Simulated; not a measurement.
## InP: alloy series

Start from InP in the zinc blende structure (space group F-43m, No. 216; a = 5.960 Å).

The other end (x = 1) is AlP in the zinc blende structure (space group F-43m, No. 216): 20.89 Å³/atom, gap 1.63 eV.

Al replaces a fraction x of In; each row is one arrangement (x, atoms in the cell, starting space group or random), fully relaxed.

Levels (PAW): PBE (420 eV, scalar-relativistic without spin-orbit coupling); r2SCAN (500 eV, no SOC).

The base cell above is that of PBE; each level relaxes its own structures.

Notes on the quantities. deviation of the volume from the linear: Vegard-type) interpolation.

```json
[
 {"case": "x(Al) = 0.25, 8 atoms, I-42m", "deviation of the volume from the linear, PBE": "-0.8 %", "deviation of the volume from the linear, r2SCAN": "…"},
 {"case": "x(Al) = 0.5, 8 atoms, I-42d", "deviation of the volume from the linear, PBE": "-1.1 %", "deviation of the volume from the linear, r2SCAN": "-1.0 %"},
 {"case": "x(Al) = 0.5, 4 atoms, R3m", "deviation of the volume from the linear, PBE": "-0.7 %", "deviation of the volume from the linear, r2SCAN": "…"}
]
```

Q: Complete the table.

A: 
- x(Al) = 0.25, 8 atoms, I-42m, deviation of the volume from the linear, r2SCAN: -0.7 %
- x(Al) = 0.5, 4 atoms, R3m, deviation of the volume from the linear, r2SCAN: -0.6 %

The two levels differ by at most about 0.1 %. They put the cases in the same order.

These are small ordered cells, not random alloys; other orderings at the same x differ. Stability against distortions was not tested.
